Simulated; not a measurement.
Start from Pd in the fcc (Cu type) structure (space group Fm-3m, No. 225; a = 3.945 Å; relaxed with 0.1 eV smearing). Axes: x, y, z lie along the cube axes.

Calculations: PBE, no spin-orbit coupling, earlier PAW set.

For the base:

```
Property                        Result
-----------------------------  -------
Shortest interatomic distance  2.790 Å
```

The change: uniaxial stress, 0.5 GPa compression along z, with the cell and atoms free to relax against it.

Task: What does the calculation give for the energy relative to the base after the change?

Result: The energy hardly moves.

Task: Predict the new strain response.

Result: The strain response (xx, yy, zz) comes out as (+0.29, +0.29, −0.68) %.

Task: Predict the new shortest interatomic distance.

Result: The shortest interatomic distance falls by 0.0054 Å to 2.784 Å.

Stability under load was not tested beyond the relaxation. All final runs are without spin polarisation.
